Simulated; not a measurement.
The reference is LiNbO2 (space group P6_3/mmc, No. 194; a = 2.892 Å, c = 10.393 Å). Axes: x lies along a and z along c of the hexagonal cell.

The change: biaxial strain +1.78 %, plane normal [001], relaxed out of plane (Cartesian); in-plane vectors clamped, the third vector and the atoms free.

Levels (PAW): PBEsol (420 eV, spin-orbit coupling left out); r2SCAN (500 eV, no SOC); HSE06 (420 eV, without spin-orbit coupling).

One geometry, relaxed with PBEsol, under each level:

| level | band gap | lowest conduction level above the VBM at special points | pressure |
|---|---|---|---|
| PBEsol | 1.55 eV | Γ 1.55 eV; A 1.60 eV; K 1.71 eV; H 1.72 eV | -6.11 GPa |
| r2SCAN | 1.76 eV | Γ 1.76 eV; A 1.81 eV; K 1.87 eV; H 1.87 eV | -3.39 GPa |
| HSE06 | 2.32 eV | Γ 2.32 eV; A 2.37 eV; K 2.34 eV | – |

Single points use the geometry relaxed with PBEsol. Their cutoffs differ, which shifts pressures a little. No phonon test of stability was made.
